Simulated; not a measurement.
KCl (rock salt), cut as (110) film, 2 layers, bare; geometry relaxed with PBE. The relaxation kept the symmetry of its start, so a lower minimum of less symmetry isn't excluded. The in-plane lattice is held at the bulk value. The smallest surface cell admits no reconstruction. With PBE the gap on the k-mesh of the run is 4.54 eV. k-points: Γ-centred 4×6×1 mesh; occupations: Fermi-Dirac, 0.020 eV; spin polarisation not allowed. No spin-orbit coupling.

### Question
What gap does HSE06 give on the same geometry and mesh?

### Answer
5.73 eV, wider by 1.19 eV.
